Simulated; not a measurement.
Terminations of the (111)B surface of zinc-blende GaAs (As plane on top), measured from the surface '2x2 with 3 H on 4 top atoms'. Atoms come from or go to: As: rhombohedral As, H: ½ H2(g), N: ½ N2(g), O: ½ O2(g), Si: silicon. ΔE is the energy of forming the row's surface from that one (negative: more stable at these reservoirs); the vacuum level's shift is aligned on the shared bottom. No zero-point or thermal terms. These are constructed structures in small cells; real faces may alloy, dewet or reconstruct in larger ones, and not all known structures of the face are among them. Slabs of about 14 Å, Fermi-Dirac smearing of 0.025 eV. Bottom of the slabs: H caps. Relaxed from the named starts with such symmetry as they have, on meshes of like density; energies extrapolated to zero smearing; spin only where a row says so; no spin-orbit coupling, no U. Brackets mark spin-polarised runs, whose order is one that fits the cell. Where a second, spin-polarised start was run, the lower counts. A dash marks a value that is undefined for that row (no clear gap, or no work function of a gapped slab) or was not read reliably on its mesh.

Level of theory: PBE (plane waves to 420 eV, PAW).

```json
[
 {"surface": "2x2 with 3 NH2 on 4 top atoms", "atoms added per 1x1": "+0.75 H, +0.75 N", "ΔE per 1x1 (eV)": "-0.25", "slab gap (eV)": "0.64", "shift of the vacuum level (eV)": "-0.15", "work function (eV)": "–"},
 {"surface": "2x2 with 3 H on 4 top atoms", "atoms added per 1x1": "none", "ΔE per 1x1 (eV)": "0.00", "slab gap (eV)": "–", "shift of the vacuum level (eV)": "0.00", "work function (eV)": "–"},
 {"surface": "2x2 with 1 H on 4 top atoms [spin, 1.5 μB a cell]", "atoms added per 1x1": "-0.5 H", "ΔE per 1x1 (eV)": "0.44", "slab gap (eV)": "–", "shift of the vacuum level (eV)": "0.79", "work function (eV)": "5.36"},
 {"surface": "relaxed from the ideal As-terminated 1x1 (like top atoms buckled by 0.5 Å) [spin, 3.0 μB a cell]", "atoms added per 1x1": "-0.75 H", "ΔE per 1x1 (eV)": "0.63", "slab gap (eV)": "–", "shift of the vacuum level (eV)": "0.71", "work function (eV)": "–"},
 {"surface": "2x2 O adatom at T4 (2 As–O bonds formed) [spin, 0.3 μB a cell]", "atoms added per 1x1": "-0.75 H, +0.25 O", "ΔE per 1x1 (eV)": "0.42", "slab gap (eV)": "–", "shift of the vacuum level (eV)": "0.87", "work function (eV)": "5.05"},
 {"surface": "2x2 with 2 H on 4 top atoms [spin start, no net moment]", "atoms added per 1x1": "-0.25 H", "ΔE per 1x1 (eV)": "0.19", "slab gap (eV)": "–", "shift of the vacuum level (eV)": "0.68", "work function (eV)": "5.36"},
 {"surface": "2x2 Si adatom at H3 [spin start, no net moment]", "atoms added per 1x1": "-0.75 H, +0.25 Si", "ΔE per 1x1 (eV)": "0.58", "slab gap (eV)": "–", "shift of the vacuum level (eV)": "0.51", "work function (eV)": "–"},
 {"surface": "2x2 As adatom at T4", "atoms added per 1x1": "+0.25 As, -0.75 H", "ΔE per 1x1 (eV)": "0.39", "slab gap (eV)": "___", "shift of the vacuum level (eV)": "0.22", "work function (eV)": "–"},
 {"surface": "2x2 As vacancy [spin start, no net moment]", "atoms added per 1x1": "-0.25 As, -0.75 H", "ΔE per 1x1 (eV)": "___", "slab gap (eV)": "___", "shift of the vacuum level (eV)": "0.99", "work function (eV)": "–"}
]
```

Question: Fill in the missing entries.

Answer: 
- 2x2 As adatom at T4, slab gap (eV): 0.30
- 2x2 As vacancy [spin start, no net moment], ΔE per 1x1 (eV): 0.52
- 2x2 As vacancy [spin start, no net moment], slab gap (eV): 0.29
